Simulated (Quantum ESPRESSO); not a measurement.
# A series of runs on Sb2Se3 (Pnma, 20 atoms in the cell)

```
Sb2Se3
1.0
   12.36207     0.00000     0.00000
    0.00000     4.00156     0.00000
    0.00000     0.00000    11.71363
Sb Se
8 12
Direct
  0.14032   0.75000   0.03809
  0.85968   0.25000   0.96191
  0.35968   0.25000   0.53809
  0.64032   0.75000   0.46191
  0.03381   0.25000   0.32959
  0.96619   0.75000   0.67041
  0.46619   0.75000   0.82959
  0.53381   0.25000   0.17041
  0.94835   0.75000   0.12753
  0.05165   0.25000   0.87247
  0.55165   0.25000   0.62753
  0.44835   0.75000   0.37247
  0.20533   0.25000   0.19210
  0.79467   0.75000   0.80790
  0.29467   0.75000   0.69210
  0.70533   0.25000   0.30790
  0.62735   0.75000   0.05410
  0.37265   0.25000   0.94590
  0.87265   0.25000   0.55410
  0.12735   0.75000   0.44590
```

Base run A: revPBE, PSlibrary PAW (PBE) pseudopotentials in Quantum ESPRESSO 7.5, self-consistent single point.

Its settings: ecutwfc = 30 Ry; ecutrho = 180 Ry; occupations = smearing; smearing = gauss; degauss = 0.000734986 Ry; input_dft = revpbe; potentials = {Sb: Sb.pbe-n-kjpaw_psl.1.0.0.UPF, Se: Se.pbe-n-kjpaw_psl.1.0.0.UPF}; K_POINTS = automatic 1 3 2 0 0 0; conv_thr = 1e-10 Ry; mixing_beta = 0.7.

The starting cell comes from a database of computed structures (which also holds hypothetical and non-ambient phases and stackings), without a prior relaxation at this level. Spin-orbit coupling is off.

```json
[
 {"run": "A", "change": "base", "pressure (GPa)": "2.24", "largest force (eV/Å)": "0.323", "gap on the mesh (eV)": "1.073"},
 {"run": "B", "change": "input_dft: revpbe → default; pseudopotentials: {Sb: Sb.pbe-n-kjpaw_psl.1.0.0.UPF, Se: Se.pbe-n-kjpaw_psl.1.0.0.UPF} → {Sb: Sb.pz-n-kjpaw_psl.1.0.0.UPF, Se: Se.pz-n-kjpaw_psl.1.0.0.UPF} [LDA (PZ)]", "pressure (GPa)": "-2.71", "largest force (eV/Å)": "0.221", "gap on the mesh (eV)": "0.942"},
 {"run": "C", "change": "input_dft: revpbe → default [PBE]", "pressure (GPa)": "1.16", "largest force (eV/Å)": "0.312", "gap on the mesh (eV)": "1.032"},
 {"run": "D", "change": "input_dft: revpbe → pbesol [PBEsol]", "pressure (GPa)": "-1.33", "largest force (eV/Å)": "0.184", "gap on the mesh (eV)": "0.977"},
 {"run": "E", "change": "input_dft: revpbe → rpbe [RPBE]", "pressure (GPa)": "2.65", "largest force (eV/Å)": "0.331", "gap on the mesh (eV)": "1.087"},
 {"run": "F", "change": "input_dft: revpbe → blyp [BLYP]", "pressure (GPa)": "4.86", "largest force (eV/Å)": "0.547", "gap on the mesh (eV)": "1.074"},
 {"run": "G", "change": "input_dft: revpbe → wc [Wu-Cohen GGA]", "pressure (GPa)": "-1.20", "largest force (eV/Å)": "0.214", "gap on the mesh (eV)": "0.973"},
 {"run": "H", "change": "input_dft: revpbe → pw91 [PW91]", "pressure (GPa)": "1.12", "largest force (eV/Å)": "0.318", "gap on the mesh (eV)": "1.028"},
 {"run": "I", "change": "input_dft: revpbe → vdw-df2 [vdW-DF2]", "pressure (GPa)": "6.38", "largest force (eV/Å)": "0.875", "gap on the mesh (eV)": "1.045"},
 {"run": "J", "change": "input_dft: revpbe → vdw-df-cx [vdW-DF-cx]", "pressure (GPa)": "-0.72", "largest force (eV/Å)": "0.317", "gap on the mesh (eV)": "1.007"},
 {"run": "K", "change": "input_dft: revpbe → rvv10 [rVV10]", "pressure (GPa)": "2.60", "largest force (eV/Å)": "0.675", "gap on the mesh (eV)": "0.970"}
]
```

Run D against A: The pressure goes from 2.24 to -1.33 GPa, the largest force goes from 0.323 to 0.184 eV/Å and the gap on the mesh goes from 1.073 to 0.977 eV.

Run I against A: The pressure goes from 2.24 to 6.38 GPa, the largest force goes from 0.323 to 0.875 eV/Å and the gap on the mesh goes from 1.073 to 1.045 eV.

Run F against A: The pressure goes from 2.24 to 4.86 GPa, the largest force goes from 0.323 to 0.547 eV/Å and the gap on the mesh moves little (1.073 to 1.074 eV).
